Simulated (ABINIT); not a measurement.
```yaml
crystal:
  lattice:
    - [0.00000, 3.55564, 3.55564]
    - [3.55564, 0.00000, 3.55564]
    - [3.55564, 3.55564, 0.00000]
  atoms:
    - { symbol: Hf, position: [0.75000, 0.75000, 0.75000], spin: 1.0 }
    - { symbol: Hf, position: [0.50000, 0.50000, 0.50000], spin: 1.0 }
    - { symbol: Zn, position: [0.12500, 0.12500, 0.62500] }
    - { symbol: Zn, position: [0.12500, 0.62500, 0.12500] }
    - { symbol: Zn, position: [0.12500, 0.12500, 0.12500] }
    - { symbol: Zn, position: [0.62500, 0.12500, 0.12500] }
```
(The spins are starting values, not results.)

Level of theory: PBEsol, PAW (JTH v2.0 PBE PAW, files made for PBE) (plane waves; ABINIT).

The set-up and first iterations of an ABINIT log for HfZn2 (Fd-3m, 6 atoms in the cell):

```
 Symmetries : space group Fd -3 m (#227); Bravais cF (face-center cubic)

 -outvars: echo values of preprocessed input variables --------
            acell      1.8897261329E+00  1.8897261329E+00  1.8897261329E+00 Bohr
             ecut      3.00000000E+01 Hartree
           enunit           1
              ixc     -116133
         kptrlatt        5    0    0      0    5    0      0    0    5
          kptrlen      4.75117785E+01
            natom           6
            nband          47
            ngfft          48      48      48
          ngfftdg          72      72      72
             nkpt          10
           nspden           2
           nsppol           2
            nstep          80
             nsym          48
           ntypat           2
           occopt           3
        pawecutdg      6.00000000E+01 Hartree
         pawxcdev           0
            rprim     -0.0000000000E+00  3.5556370000E+00  3.5556370000E+00
   [... lines left out ...]
                       1.2499999909E-01  1.2500000091E-01  6.2499999909E-01
                       1.2499999909E-01  6.2500000091E-01  1.2499999909E-01
                       1.2499999909E-01  1.2500000091E-01  1.2499999909E-01
                       6.2499999909E-01  1.2500000091E-01  1.2499999909E-01
            znucl       72.00000   30.00000

== DATASET  1 ==================================================================

 Real(R)+Recip(G) space primitive vectors, cartesian coordinates (Bohr,Bohr^-1):
 R(1)=  0.0000000  6.7191802  6.7191802  G(1)= -0.0744138  0.0744138  0.0744138
 R(2)=  6.7191802  0.0000000  6.7191802  G(2)=  0.0744138 -0.0744138  0.0744138
 R(3)=  6.7191802  6.7191802  0.0000000  G(3)=  0.0744138  0.0744138 -0.0744138
 Unit cell volume ucvol=  6.0670679E+02 bohr^3
 Angles (23,13,12)=  6.00000000E+01  6.00000000E+01  6.00000000E+01 degrees

 Coarse grid specifications (used for wave-functions):

 getcut: wavevector=  0.0000  0.0000  0.0000  ngfft=  48  48  48
         ecut(hartree)=     30.000   => boxcut(ratio)=   2.04873

 Fine grid specifications (used for densities):

 getcut: wavevector=  0.0000  0.0000  0.0000  ngfft=  72  72  72
         ecut(hartree)=     60.000   => boxcut(ratio)=   2.17300

   1.57420968E+04                                ecore*ucvol(ha*bohr**3)

_setup2: Arith. and geom. avg. npw (full set) are    4764.184    4764.164
--- !BeginCycle
solver: {iscf: 17, nstep: 80, nline: 4, wfoptalg: 10, }
tolerances: {toldfe: 1.00E-09, }
...

     iter   Etot(hartree)     deltaE(h) residm    nres2    magn
 ETOT  1  -340.84583532547    -3.41E+02 1.43E+01 2.58E+02 0.221
 ETOT  2  -360.78866550905    -1.99E+01 2.81E+00 4.01E+03 0.110
 ETOT  3  -357.69271726336     3.10E+00 9.65E-01 3.46E+02 0.206
 ETOT  4  -357.54449652747     1.48E-01 5.60E-01 6.39E+01 0.340
 ETOT  5  -357.51514464433     2.94E-02 2.92E-01 4.22E+01 0.416
```

**Question.** How does the run end?

**Answer.** The run converged in 28 iterations. Its thresholds were met; that alone does not show that basis and mesh suffice. It ends on: free energy E − TS -9726.33 eV; Fermi level (on the code's own zero) 6.14 eV; pressure 6.88 GPa; size of the cell's spin moment 0.45 μB; site moments (μB, in the program's spheres or projections) Hf 0.11, Hf 0.11, Zn 0.01, Zn 0.01, Zn 0.01, Zn 0.01. The log goes on:

```
   [... 19 lines left out ...]
 ETOT 25  -357.43593941809    -1.64E-09 9.45E-04 3.84E-08 0.445
 ETOT 26  -357.43593941940    -1.31E-09 4.76E-04 5.09E-08 0.444
 ETOT 27  -357.43593941947    -7.48E-11 7.34E-04 1.16E-08 0.444
 ETOT 28  -357.43593941944     3.75E-11 3.88E-04 2.97E-09 0.445
 At SCF step   28, etot is converged :
  for the second time, diff in etot=  3.746E-11 < toldfe=  1.000E-09

 Cartesian components of stress tensor (hartree/bohr^3)
  sigma(1 1)= -2.33954835E-04  sigma(3 2)=  0.00000000E+00
  sigma(2 2)= -2.33954835E-04  sigma(3 1)=  0.00000000E+00
  sigma(3 3)= -2.33954835E-04  sigma(2 1)=  0.00000000E+00

 Integrated electronic and magnetization densities in atomic spheres:
 Radius=ratsph(iatom), smearing ratsm=  0.0000. Diff(up-dn)=approximate z local magnetic moment.
 Atom    Radius    up_density   dn_density  Total(up+dn)  Diff(up-dn)
    1   2.41119     4.813504     4.705958      9.519462     0.107546
    2   2.41119     4.813504     4.705958      9.519462     0.107546
    3   2.30770     5.495858     5.489320     10.985178     0.006538
    4   2.30770     5.495858     5.489320     10.985178     0.006538
    5   2.30770     5.495858     5.489320     10.985178     0.006538
   [... lines left out ...]
 Total magnetization (from the atomic spheres):             0.241244
 Total magnetization (exact up - dn):                       0.445141
 Fermi (or HOMO) energy (eV) =   6.14215   Average Vxc (eV)= -11.80811
   [... lines left out ...]
local_psp           : -2.20603636251550E+02
internal            : -3.57428927869020E+02
'-kT*entropy'       : -7.01885461835226E-03
total_energy        : -3.57435946723638E+02
total_energy_eV     : -9.72632675165943E+03
...

-Cartesian components of stress tensor (GPa)         [Pressure=  6.8832E+00 GPa]
- sigma(1 1)= -6.88318774E+00  sigma(3 2)=  0.00000000E+00
- sigma(2 2)= -6.88318774E+00  sigma(3 1)=  0.00000000E+00
- sigma(3 3)= -6.88318774E+00  sigma(2 1)=  0.00000000E+00

 Calculation completed.
```

For comparison: a first run (DFT, LDA (PW92), plane waves, PAW (JTH v2.0 LDA PAW)) was changed to give this one (pseudos: [Hf.LDA_PW-JTH.xml, Zn.LDA_PW-JTH.xml] → [Hf.GGA_PBE-JTH.xml, Zn.GGA_PBE-JTH.xml]; ixc: 7 → -116133; potentials: JTH v2.0 LDA PAW → JTH v2.0 PBE PAW), and from it to this one the pressure goes from 1.68 to 6.88 GPa and the size of the net moment goes from 0.00 to 0.07 μB/atom.

The starting cell comes from a database of computed structures (which also holds hypothetical and non-ambient phases and stackings), without a prior relaxation at this level. Its lattice was rescaled by a random factor within 2.5 % of one. The moments shrank to a small part of their start, which was only a guess. What is left is a weak itinerant moment in a metal. Such a moment can depend on k-mesh and smearing, and only a 5 × 5 × 5 mesh with 0.1 eV smearing was run, so its size and its change from the first run are not settled. The potentials were made for another functional than the one used. With a pressure of about 7 GPa the cell is away from its equilibrium volume at this level.

The run was DFT, PBEsol, plane waves, PAW (JTH v2.0 PBE PAW, files made for PBE). Main settings of its input:

| key | value |
|---|---|
| pseudos | [Hf.GGA_PBE-JTH.xml, Zn.GGA_PBE-JTH.xml] |
| ecut | 60 Ry |
| pawecutdg | 120 Ry |
| pawxcdev | 0 |
| ixc | -116133 |
| nsppol | 2 |
| occopt | 3 |
| tsmear | 0.1 eV |
| ngkpt | 5 5 5 |
| nshiftk | 1 |
| shiftk | 0 0 0 |
| potentials | JTH v2.0 PBE PAW |
